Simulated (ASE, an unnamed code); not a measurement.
One thermal frame of SnTe, cell Sn32Te32, first heated far above this temperature, then brought to it [in the CHGNet run: it was liquid; mean temperature 1179 K (target 1150 K); density 5.28 g/cm³, volume +23 % from the start crystal's], 1150 K, computed in the unnamed code (plane waves, PAW) at several levels on the same positions and k-sampling (one point, (1/4, 1/4, 1/4)); no spin polarisation or spin-orbit coupling.

Warnings of the r2SCAN run: gemm arenas ram narrowed. 

The frame comes from MD with CHGNet (ASE). The base level is PBE, large-core Te (cutoff 420 eV), whose static pressure on this k-sampling is 0.9 GPa. On the run's last frame a denser k-mesh moved the forces by 0.038 eV/Å rms, the static pressure by 0.02 GPa and the free energy by 1 meV/atom, which is about how far such values are converged. CHGNet's forces on these frames are only 0.66 times the DFT ones, so the liquid was sampled on a softer energy surface than DFT's own. That check is the base level's. Differences between levels on one k-sampling err less than the absolute values. The r2SCAN run has no large core on Te (960 valence electrons in the cell against the base's 640), so its differences include that change too. Cutoffs of the other levels: 500 eV for r2SCAN, the files' default (420 eV for most) otherwise. Volume per atom 38.70 Å³.

```
level               static pressure less the base's (GPa)  rms force change from the base (eV/Å)                    cost
------------------  -------------------------------------  -------------------------------------  ----------------------
PBE, large-core Te                                      0                                      0                  (base)
r2SCAN                                                ___                                    ___  roughly 8 core-minutes
```

Q: Fill in the missing entries.

A: 
- r2SCAN, static pressure less the base's (GPa): -0.7
- r2SCAN, rms force change from the base (eV/Å): 0.10

The unnamed code is an electronic-structure program.
